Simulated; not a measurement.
Unnamed-code run on NbCrF6 (I4mm, 8 atoms in the cell): self-consistent single point.

Method: PBEsol, default PAW files made with PBE (plane waves; the unnamed code).

```
CELL_PARAMETERS angstrom
     -2.86911     2.86911     4.33033
      2.86911    -2.86911     4.33033
      2.86911     2.86911    -4.33033
ATOMIC_POSITIONS crystal
  Nb 0.00577 0.00577 0.00000
  Cr 0.50000 0.50000 0.00000
  F  0.77677 0.77677 0.00000
  F  0.22323 0.22323 0.00000
  F  0.25152 0.25152 0.50304
  F  0.74848 0.74848 0.49696
  F  0.25152 0.74848 0.00000
  F  0.74848 0.25152 0.00000
```
Moments meant for the start (each program seeds them in its own way; μB, in the order of the atoms Nb Cr F F F F F F): 0.0 3.0 0.0 0.0 0.0 0.0 0.0 0.0.

Reference input (self-consistent single point, DFT, PBEsol, plane waves, default PAW files made with PBE): basis.ecutwfc = 420 eV; kpoints.mp_grid.grid = 4 4 4; hamiltonian.xc = pbesol; hamiltonian.pseudopotentials = {kind: paw} (the program's default PAW files); magnetization.spin_polarized = true; scf.occupations.method = gaussian; scf.occupations.width = 0.1 eV. This run's input differs from it in these lines:

Unnamed-code input:
```diff
@@ -17,3 +17,3 @@
 kpoints:
-  mp_grid: { grid: [4, 4, 4] }
+  mp_grid: { grid: [7, 7, 7] }
 hamiltonian:
@@ -24,3 +24,3 @@
 scf:
-  occupations: { method: gaussian, width: 0.1 }
+  occupations: { method: fermi_dirac, width: 0.1 }
 output:
```

Log, with long lists cut:

```
SCF iter   1: F=—  HF=-12658.413337 eV  |F-HF|=—  |Δ(HF+E_count)|=         —  Δρ=1.32e-1 (↑1.32e-1 ↓4.22e-2)  dr2=3.01e1  dr2_m=6.11e0  M=4.999 μB ∫|m|=5.000 μB  β_m=0.30  ethr=3.10e-3  ⟨swp⟩=5.9  Hψ=13153  notcnv=0  defer=25
Mixer restart at iter 1: flushing history
all-band conjugate gradients solve this SCF's bands
preconditioner: auto → Resta (q_TF=auto, 2.417 Å⁻¹)
   [... lines left out ...]
SCF iter  25: F=—  HF=-12651.535576 eV  |F-HF|=—  |Δ(HF+E_count)|=   4.17e-9  Δρ=2.53e-6 (↑2.53e-6 ↓1.47e-6)  dr2=2.03e-8  dr2_m=2.51e-9  M=3.105 μB ∫|m|=4.782 μB  β_m=0.69  ethr=2.09e-10  ⟨swp⟩=1.7  Hψ=3699  notcnv=0  defer=3
SCF iter  26: F=-12651.535575 eV  HF=-12651.535576 eV  |F-HF|=1.57e-8  |Δ(HF+E_count)|=   1.89e-9  Δρ=2.18e-6 (↑2.18e-6 ↓1.23e-6)  dr2=1.71e-8  dr2_m=1.70e-9  M=3.105 μB ∫|m|=4.782 μB  ethr=2.94e-11  ⟨swp⟩=2.8  Hψ=9302  notcnv=0
SCF 1 converged in 26 iterations: F = -12651.535575 eV  dr2 = 1.71e-8
Magnetization: 3.1053 μB (36.0527 up, 32.9473 down)
Absolute magnetization: 4.7866 μB (∫|ρ↑−ρ↓|, with the PAW one-centre terms)
Spin contamination: 0.8609 ħ² per cell (⟨S²⟩ above its minimum at these occupations)
Per-site moments (μB) at R_I (Å): [(-0.360474074793556, 0.776870867928375), (3.0838194800444234, 0.8317774262962895), (0.024728403753228524, 0.8181192574541251), (0.02285353949398604, 0.776870867928375), (-0.013478273649235312, 0.8317774262962895), [...]
Free energy (F): -12651.535575 eV
Internal energy: -12651.426463 eV  (E = F + TS)
E sigma→0 (E₀):  -12651.481019 eV
Entropy (-TS):   -0.109112 eV (-13.639 meV/atom)
Fermi energy:    4.543372 eV
--- Forces (eV/Å), atoms counted from 1 ---
  atom   1  Nb    -0.00000000     0.00000000    -1.70388946
   [... lines left out ...]
  atom   8  F     -0.08455403     0.08455403     0.04833276
--- Stress (GPa, compression-positive) ---
       -5.368505       0.000000      -0.000000
        0.000000      -5.368505      -0.000000
       -0.000000      -0.000000      -2.279480
  P = ⅓ Tr σ = -4.3388 GPa (-43.388 kbar)
  The stress holds the Pulay correction. Without it, at fixed plane waves, as pw.x and ABINIT print it: P = -4.8910 GPa
```

The run converged in 26 iterations. Against the reference run the free energy falls by 4.7 meV/atom, the pressure stays near -4.34 GPa while the zz stress (positive for compression) goes from -2.69 to -2.28 GPa, the largest force goes from 1.641 to 1.704 eV/Å and the size of the net moment stays at 0.39 μB/atom.

The starting cell comes from a database of computed structures (which also holds hypothetical and non-ambient phases and stackings), without a prior relaxation at this level. Its lattice was rescaled by up to half a per cent. One atom was moved a little off its site on purpose. The magnetic order is the one reached from the typed start; others were not searched systematically. With a pressure of about -4 GPa the cell is away from its equilibrium volume at this level. Forces in this geometry exceed 1 eV/Å. The unnamed code's pressure includes its estimate of the finite-basis (Pulay) stress. Without the estimate this run gives -4.89 GPa.

Cost on one core of a shared machine: roughly 2 min.
